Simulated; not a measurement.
Consider BaTe in the rock salt structure (space group Fm-3m, No. 225; a = 6.941 Å). Axes: x, y, z lie along the cube axes.

Computed with PBEsol (PAW; 420 eV plane waves; without spin-orbit coupling).

Perturbation: every lattice vector is shortened by 2.50 %; the atoms relax in the strained cell.

Q: Predict the stress tensor and what it implies for the stiffness.

A: Stress of the strained cell less that of the base (GPa, compression positive):
```
   2.88    0.00    0.00
   0.00    2.88    0.00
   0.00    0.00    2.88
```

Then B = −ΔP/(ΔV/V₀) with ΔV/V₀ = -0.0731 gives secant stiffness values (nonlinear terms included at this strain): B ≈ 39 GPa.

As a check, the harmonic strain energy −½ V₀ Δσ:ε is 28 meV/atom; the computed energy rise is 26 meV/atom.

Whether these cells are dynamically stable was not tested.
